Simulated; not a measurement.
Consider GaAs in the zinc blende structure (space group F-43m, No. 216; a = 5.666 Å). Axes: x, y, z lie along the cube axes.

Calculations: r2SCAN, without spin-orbit coupling, earlier PAW set.

For the base:

The volume per atom is 22.73 Å³ and the electron mass is 0.051 mₑ (at Γ).

Perturbation: tensile biaxial strain of 0.44 % in the plane normal to [001], as in epitaxy on a mismatched substrate; the out-of-plane cell vector and the atoms relax.

### Question
Estimate the effect on the volume per atom and electron mass.

### Answer
The volume per atom rises by 0.115 Å³ to 22.85 Å³; the electron mass (principal values) becomes 0.049 mₑ (at Γ) (base: 0.051 mₑ (at Γ)).

The levels and masses belong to the bands next to the band gap. Masses are band curvatures over ±0.01 Å⁻¹ around the edge. One number stands for values within 4 % of each other. Stability against distortions was not tested.
